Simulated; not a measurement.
Cell and atoms of liquid or glassy (it is in mid-quench) silicon (Si$_{192}$): The frame is taken from the quench, at a set temperature of 1377 K (mean kinetic temperature of the ramp that ends there 1440 K), run with the CHGNet potential and a short-range wall. The volume is set by the preparation, not predicted. It is a model cell: composition and starting density were chosen by hand, and all elements were melted together. Levels lie close to the Fermi energy in this frame, and no moments were tried. The stretch lasted under a few ps.

```
Si
1.0
   15.51621     0.00000     0.00000
    0.00000    15.51621     0.00000
    0.00000     0.00000    15.51621
Si
192
Direct
  0.45473   0.45399   0.61021
  0.76412   0.73782   0.76750
  0.64585   0.03968   0.80784
  0.27938   0.14587   0.71715
  0.76071   0.14244   0.19851
  0.42687   0.88365   0.82354
  0.29433   0.80040   0.04296
  0.17895   0.09660   0.54474
  0.98583   0.15187   0.35380
  0.99002   0.83041   0.66562
  0.32144   0.52096   0.68336
  0.29723   0.64340   0.36690
  0.73621   0.07387   0.07265
  0.08078   0.41033   0.35588
  0.97866   0.03866   0.48892
  0.75437   0.96953   0.16722
  0.59407   0.23827   0.57173
  0.72047   0.51431   0.44291
  0.77346   0.30297   0.93619
  0.71386   0.10423   0.48652
  0.52486   0.94853   0.73487
  0.55044   0.67471   0.22003
  0.12767   0.22256   0.46242
  0.78328   0.10962   0.79768
  0.99480   0.04013   0.96209
  0.48227   0.13777   0.57161
  0.00895   0.34320   0.05094
  0.86845   0.67434   0.94295
  0.03130   0.41596   0.85172
  0.29141   0.75484   0.27594
  0.13110   0.65624   0.42622
  0.15226   0.88570   0.77851
  0.20692   0.58122   0.13707
  0.68680   0.62481   0.11356
  0.24118   0.87661   0.17239
  0.90817   0.63630   0.51983
  0.48011   0.12572   0.89057
  0.57238   0.43853   0.20196
  0.88650   0.36087   0.74492
  0.09441   0.17092   0.91472
  0.70782   0.73243   0.49349
  0.89718   0.30885   0.33239
  0.28340   0.41045   0.37739
  0.48530   0.60711   0.07845
  0.58399   0.79361   0.94025
  0.92057   0.97897   0.61933
  0.90756   0.18914   0.76378
  0.41383   0.78356   0.68271
  0.29703   0.20368   0.19198
  0.88073   0.43795   0.42788
  0.66370   0.21522   0.28168
  0.97807   0.63418   0.86320
  0.68256   0.43756   0.69119
  0.16455   0.51495   0.50491
  0.61870   0.16562   0.39978
  0.05345   0.16389   0.69798
  0.15568   0.06992   0.02058
  0.61041   0.37842   0.40449
  0.89289   0.78972   0.79314
  0.99398   0.64657   0.34468
  0.71708   0.59117   0.75970
  0.78510   0.86083   0.52754
  0.58125   0.13222   0.05191
  0.46515   0.90037   0.18898
  0.16090   0.41755   0.15462
  0.22919   0.27834   0.31511
  0.68934   0.91138   0.92656
  0.14576   0.50653   0.02347
  0.33440   0.80512   0.41487
  0.95737   0.76962   0.11295
  0.57256   0.36564   0.97956
  0.79068   0.38633   0.06623
  0.83949   0.62081   0.07666
  0.95866   0.20047   0.04888
  0.77366   0.95880   0.40880
  0.41180   0.62990   0.93012
  0.52289   0.83371   0.60473
  0.54011   0.80954   0.30873
  0.51007   0.60192   0.49972
  0.06501   0.90442   0.93812
  0.97654   0.25748   0.88962
  0.27258   0.70828   0.91362
  0.56778   0.36372   0.81032
  0.91378   0.15459   0.60487
  0.29292   0.51719   0.97874
  0.04996   0.89008   0.14415
  0.42892   0.46218   0.80266
  0.98811   0.29960   0.44021
  0.10319   0.81703   0.26728
  0.94053   0.97732   0.33774
  0.19877   0.00403   0.67353
  0.22735   0.33687   0.48664
  0.11962   0.06008   0.78251
  0.61822   0.97536   0.05823
  0.81939   0.68325   0.62965
  0.63913   0.81789   0.77901
  0.12540   0.56941   0.29725
  0.82301   0.66044   0.23814
  0.00509   0.76410   0.98033
  0.26211   0.58095   0.81646
  0.54538   0.96936   0.91155
  0.47129   0.25138   0.43724
  0.41028   0.23019   0.72694
  0.41757   0.46696   0.41696
  0.75935   0.12112   0.64651
  0.85459   0.97553   0.01381
  0.70754   0.45808   0.97982
  0.65150   0.27779   0.08110
  0.32581   0.37545   0.03237
  0.16918   0.02338   0.35602
  0.08631   0.89138   0.41892
  0.45553   0.54333   0.23449
  0.83403   0.82611   0.00579
  0.13722   0.39759   0.60662
  0.76808   0.37079   0.48893
  0.78171   0.44608   0.84788
  0.53274   0.60934   0.87029
  0.96112   0.49574   0.73347
  0.19495   0.92080   0.03511
  0.53937   0.14101   0.72156
  0.97497   0.78299   0.37192
  0.11836   0.13104   0.26595
  0.92896   0.78691   0.51387
  0.72138   0.79519   0.11085
  0.10178   0.65328   0.98903
  0.31862   0.97920   0.96811
  0.82198   0.61737   0.37953
  0.18285   0.79336   0.65784
  0.18029   0.45619   0.87275
  0.32721   0.81948   0.56594
  0.72350   0.35814   0.27639
  0.56370   0.75258   0.47865
  0.33336   0.55067   0.52631
  0.17433   0.27594   0.09286
  0.99385   0.94948   0.77660
  0.76299   0.95632   0.63432
  0.78089   0.23991   0.42257
  0.28153   0.20621   0.54255
  0.02979   0.53396   0.54984
  0.94537   0.46444   0.11808
  0.41080   0.13651   0.32791
  0.13647   0.31891   0.93128
  0.66467   0.27974   0.75832
  0.81582   0.53286   0.65015
  0.49082   0.30987   0.28829
  0.59118   0.40426   0.56711
  0.40896   0.93130   0.34258
  0.43478   0.95046   0.55605
  0.40890   0.74782   0.14269
  0.33845   0.22120   0.96072
  0.16384   0.23257   0.63811
  0.73557   0.81183   0.34587
  0.43938   0.25905   0.09001
  0.61009   0.71862   0.65771
  0.04765   0.29822   0.25516
  0.47571   0.89875   0.03387
  0.07943   0.59682   0.67381
  0.82376   0.23719   0.09389
  0.66726   0.57496   0.58368
  0.62615   0.53506   0.31402
  0.85534   0.97415   0.83773
  0.45591   0.62672   0.64338
  0.55323   0.54109   0.73050
  0.82545   0.81551   0.22372
  0.03684   0.07614   0.11065
  0.44603   0.27677   0.87055
  0.96668   0.37490   0.56474
  0.35244   0.00721   0.21588
  0.06885   0.72279   0.78520
  0.30740   0.51462   0.23336
  0.05600   0.32239   0.73435
  0.34017   0.35404   0.20808
  0.96003   0.50391   0.30229
  0.30170   0.98362   0.45457
  0.45595   0.64769   0.36278
  0.59795   0.50864   0.05506
  0.63373   0.17006   0.88630
  0.74291   0.51565   0.22017
  0.99458   0.61938   0.15126
  0.36666   0.99514   0.69916
  0.15123   0.72315   0.12999
  0.49770   0.03227   0.42143
  0.52999   0.14314   0.19827
  0.90673   0.45461   0.97513
  0.30114   0.97617   0.81081
  0.65172   0.63324   0.96766
  0.91974   0.98945   0.17196
  0.40495   0.29384   0.58451
  0.82447   0.29741   0.60946
  0.07989   0.71679   0.58170
  0.82292   0.07629   0.33391
  0.22744   0.11246   0.87406
```

The numbers are results of PBE, scalar-relativistic without spin-orbit coupling (plane waves to 420 eV, PAW), not measurements. Sampling: the zone centre alone; Fermi-Dirac width 0.1 eV; no spin polarisation. One k-point is coarse where levels lie close to the Fermi energy, as here: forces can move by some tenths of an eV/Å on a denser mesh.

Q: What static pressure (without the ions' kinetic part) does the frame have on this sampling and cutoff?

A: -22.3 kbar

Q: Which atoms bear the largest forces, and how large is the r.m.s. force component?

A: Si185 (5.51 eV/Å along [-0.54, -0.21, 0.81]), Si180 (5.01 eV/Å along [0.46, 0.23, -0.86]), Si55 (3.81 eV/Å along [-0.78, -0.15, 0.61]), Si83 (3.51 eV/Å along [-0.61, 0.58, 0.55]), Si76 (3.49 eV/Å along [-0.85, -0.01, 0.53]), Si72 (3.23 eV/Å along [0.52, -0.18, 0.84]), Si51 (3.19 eV/Å along [-0.03, 0.43, -0.90]), Si13 (3.15 eV/Å along [0.08, 0.40, -0.91]). The r.m.s. component is 0.85 eV/Å.
